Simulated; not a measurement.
# 6H silicon carbide: the defect H interstitial started at a bond centre

Level of theory: PBE, PAW (plane waves to 420 eV). The supercell holds 144 host sites (3×2×1 repeats of a cell of 24 atoms), with a 2×2×1 shifted k-point sampling for the final energies. Site at the start: bond centre of Si(k) and C(h), 1.89 Å. Finite-size correction: monopole term and site-potential alignment. Dielectric constants: PBE linear response of the host. Host gap at this level: 2.01 eV. Finite-size and sampling errors can reach tenths of an eV here. Levels are measured in PBE's own, too narrow, gap. Spin–orbit coupling is left out. Each state is the lowest found from its start.

Formation energies E_f are given with the Fermi level at the valence-band maximum. Chemical conditions: C-rich (Δμ(H) = -0.32 eV, bounded by CH4 molecule; only phases computed here count, gases as isolated molecules at 0 K); Si-rich (Δμ(H) = -0.22 eV, bounded by CH4 molecule; only phases computed here count, gases as isolated molecules at 0 K). Reference phases: H: H2 molecule in a box.

The name describes the start; the neighbours show where the atoms ended.

Charges with a result: +1, 0, −1. Others weren't obtained, and one of them could lie lower, also by skipping a charge.

```tsv
charge	moment (μB)	largest move off a lattice site (Å)	neighbours of the last H atom of the defect at the end (Å)	image correction with alignment (eV)	E_f, C-rich (eV)	E_f, Si-rich (eV)
+1	not spin-polarised	0.17	C 1.12, Si 1.83, Si 2.01, C 2.10, Si 2.13, C 2.29	0.17	1.40	1.30
0*	quenched	0.13	C 1.15, Si 1.85, Si 2.06, Si 2.07, C 2.29, C 2.31	–	–	–
−1	not spin-polarised	0.11	Si 1.78, Si 1.78, Si 1.78	0.13	3.80	3.69
```

* At this level the carrier isn't localised at the defect: at charge 0 electrons occupy the conduction band. Such a state is shallow or no state of the defect, and this cell gives it no level.

Starting moments that weren't kept: charge 0 began with 1 μB and ended with 0.0.

No other site or start that was run ended lower by more than 0.1 eV.

Flagged in the runs: a host whose relaxation on this sampling wasn't shown to rest, a strain field that reaches the edge of the cell.
